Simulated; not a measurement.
Take a 12-atom supercell of MoS$_{2}$ in the 2H-MoS2 type structure (space group P6_3/mmc, No. 194; a = 3.1494 Å, c = 12.0903 Å; layered, stacked along the Cartesian z axis) at its relaxed geometry as the base.

Level of theory: PBE-D3(BJ) (plane waves to 420 eV, PAW, no spin-orbit coupling).

For the base:

```
Quantity    Value
--------  -------
Pressure  0.0 GPa
```

It is then changed as follows: a neutral S interstitial (started 2.16 Å from the nearest host atom), atoms relaxed at fixed cell, starting from a slightly rattled geometry.

Task: How does this affect the largest displacement of a host atom from its site in the perfect cell?

Result: The largest displacement of a host atom from its site in the perfect cell amounts to about 1 Å. Most of it is no local distortion: the two MoS$_{2}$ layers slide past each other in opposite directions, so the 2H stacking is lost, and they also shift along z, which widens the gap between layers where the S was added and narrows the other gap, as the cell is fixed.

Task: How does this affect the final site of the added atom?

Result: The final site of the added atom comes out as 1 S at 1.91 Å.

Task: Estimate the effect on the pressure.

Result: The pressure goes from zero to 8.7 GPa.

In so small a cell the defect repeats every few ångströms: this is an ordered compound, not a dilute defect. A case with no gap was solved on a k-mesh chosen for an insulator, which is coarse for it. Seeded moments were not kept for S interstitial (started 2.16 Å from the nearest host atom). The defect cell is spin-polarised and ends with 0.0 μB.

The program is a code for electronic structure.
